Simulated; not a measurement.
We consider CsCl-type CoGa, described by HSE06 (plane waves, PAW).

Numerical settings: plane-wave cutoff 520 eV, 12×12×12 k mesh, Fermi–Dirac smearing of the program's default width, no spin polarisation, scalar-relativistic PAW data made under PBE.

Computed at the level's own relaxed cell.

Hill averages of the elastic tensor: K = 203.5 GPa, G = 103.0 GPa. Volume 11.447 Å³/atom, mean atomic mass 64.328 u.

Work out the density, the sound velocities of a polycrystal and the elastic Debye temperature, and Pugh's ratio at this level.

ρ = 1.66054 × 64.328/11.447 = 9.332 g/cm³. v_l = √[(K + 4G/3)/ρ] = 6.043 km/s and v_t = √(G/ρ) = 3.322 km/s. The mean follows from 3/v_m³ = 1/v_l³ + 2/v_t³: v_m = 3.703 km/s. Θ_D = (ħ/k_B) v_m (6π²/V)^(1/3) = 76.38 K Å s/km × 3.703 × 1.7295 Å⁻¹ = 489 K, counting all atoms of the cell. K/G = 1.98, to be set beside Pugh's rough bound of 1.75 between brittle and ductile metals.

Note: hybrids on metals are sensitive to the k mesh.
